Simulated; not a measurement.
Band structure of a (001) slab of CuGaSe2 (cut from a parent of space group no. 122; 16 atoms in the cell).

```
CELL_PARAMETERS angstrom
      5.47648     0.00000     0.00000
      0.00000     5.47648     0.00000
      0.00000     0.00000    21.64250
ATOMIC_POSITIONS crystal
  Ga 0.50000 0.50000 0.72277
  Ga 0.50000 0.00000 0.34088
  Ga 0.00000 0.00000 0.46818
  Ga 0.00000 0.50000 0.59547
  Cu 0.00000 0.00000 0.72277
  Cu 0.00000 0.50000 0.34088
  Cu 0.50000 0.50000 0.46818
  Cu 0.50000 0.00000 0.59547
  Se 0.75000 0.75000 0.27723
  Se 0.25000 0.75000 0.40453
  Se 0.25000 0.25000 0.27723
  Se 0.75000 0.25000 0.40453
  Se 0.25000 0.25000 0.53182
  Se 0.75000 0.25000 0.65912
  Se 0.75000 0.75000 0.53182
  Se 0.25000 0.75000 0.65912
```

Method: PBE, PAW files (plane waves).

Settings: kpoints.mp_grid.grid = 3 3 1; hamiltonian.xc = pbe; hamiltonian.pseudopotentials = {kind: paw} (the program's default PAW files); scf.occupations.method = methfessel_paxton; scf.occupations.width = 0.1 eV; kpoints.band_path.path = [[0.5, 0.5, 0.0], [0.0, 0.0, 0.0], [0.0, 0.5, 0.0], [0.5, 0.5, 0.0]]; kpoints.band_path.npoints = 16.

The starting cell has typed, rounded lattice constants, without a prior relaxation at this level. The slab is cut from that crystal, and its faces are unrelaxed. Its lattice was rescaled in the plane by a random factor within 2.5 % of one. Spin polarisation is off. The two faces of this cut differ, and no dipole correction was used.

Levels in eV from the Fermi level, bands 125 to 132:
```json
[
 {"point": "M", "125": "-0.46", "126": "-0.44", "127": "-0.25", "128": "0.01", "129": "0.55", "130": "0.79", "131": "1.16", "132": "2.10"},
 {"point": "Γ", "125": "-0.71", "126": "-0.60", "127": "0.09", "128": "0.18", "129": "0.40", "130": "0.98", "131": "1.15", "132": "2.00"},
 {"point": "X", "125": "-0.64", "126": "-0.53", "127": "-0.34", "128": "-0.31", "129": "-0.16", "130": "0.88", "131": "2.38", "132": "2.60"}
]
```

Bands cross the Fermi level along this path, so the cell is metallic at this level.

Keys are those of the program.
